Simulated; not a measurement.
Start from P (space group Cmce, No. 64; a = 3.3229 Å, b = 10.1860 Å, c = 4.1579 Å; layered, stacked along the Cartesian y axis; relaxed with 0.1 eV smearing).

Calculations: PBE-D3(BJ), no spin-orbit coupling, earlier PAW set.

For the base:

The pressure is 0.0 GPa.

Perturbation: every lattice vector is shortened by 1.34 %, atoms relaxed at fixed cell.

Problem. How does this affect the pressure?

Solution. The pressure (mean of the normal stresses, compression positive) goes from zero to 2.0 GPa.

Problem. Predict the new energy relative to the base.

Solution. The energy increases by 4.1 meV/atom.

Problem. What does the calculation give for the largest internal atomic displacement after the change?

Solution. The largest internal atomic displacement amounts to 0.022 Å.

The cells carry an imposed strain or load. Stability against distortions was not tested.
